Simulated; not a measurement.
Consider AlN in the zinc blende structure (space group F-43m, No. 216).

```yaml
crystal:
  lattice:
    - [0.00000, 2.18887, 2.18887]
    - [2.18887, 0.00000, 2.18887]
    - [2.18887, 2.18887, 0.00000]
  atoms:
    - { symbol: Al, position: [0.00000, 0.00000, 0.00000] }
    - { symbol: N, position: [0.25000, 0.25000, 0.25000] }
```

Cartesian axes are those of the cell as printed.

All numbers come from an electronic-structure code, PBEsol, PAW, cutoff 420 eV, spin-orbit coupling left out.

Before the change:

```
Item                              Result
-----------------------------  ---------
Shortest interatomic distance   189.6 pm
Pressure                       -0.01 GPa
```

One thing is altered: uniaxial strain ε_zz = +2.50 %, all other strain components held at zero, atoms relaxed at fixed cell.

How does this affect the energy relative to the base, shortest interatomic distance and pressure?

The energy increases by 5.8 meV/atom; the shortest interatomic distance goes up by 1.6 pm (189.6 pm → 191.2 pm); the pressure (mean of the normal stresses, compression positive) falls by 4.76 GPa to -4.77 GPa.

No phonon test of stability was made. This is not the structure that AlN has at room temperature and ambient pressure.
